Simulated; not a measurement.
## A computed series for Ag2S: thickness series

Base system: Ag2S in the anti-fluorite structure (space group Fm-3m, No. 225; a = 6.1913 Å; a model cell, its experimental status unchecked). Axes: x, y, z lie along the cube axes.

Free-standing slabs (3 atom(s) a layer) normal to [111] with 15 Å of vacuum; in-plane cell held at bulk.

Computed with Kohn–Sham DFT with the r2SCAN functional, run with PAW and 500 eV plane waves, no spin-orbit coupling.

Notes on the quantities. excess energy per area of both faces: slab less bulk energy over the cell's area: twice a surface energy; uncertain by up to 0.2 J/m².

| change | excess energy per area of both faces | change of the spacing d23 from its bulk value of 0.894 Å | thickness between the outermost nuclei | shortest interatomic distance |
|---|---|---|---|---|
| base | – | – | – | 2.681 Å |
| 1 layer | – | – | 1.17 Å | 2.594 Å |
| 2 layers | 0.46 J/m² | +59.4 % | 4.04 Å | 2.528 Å |
| 3 layers | 0.6 J/m² | +37.3 % | 7.83 Å | 2.530 Å |
| 4 layers | 0.5 J/m² | +45.4 % | 11.26 Å | 2.529 Å |
| 5 layers | 0.5 J/m² | +41.7 % | 14.91 Å | 2.529 Å |
| 6 layers | 0.5 J/m² | +42.8 % | 18.46 Å | 2.529 Å |

Slab and bulk use different k-meshes, which limits the precision of the excess energy. No phonon test of stability was made. All final runs are without spin polarisation. This is not the structure that Ag2S has at room temperature and ambient pressure.
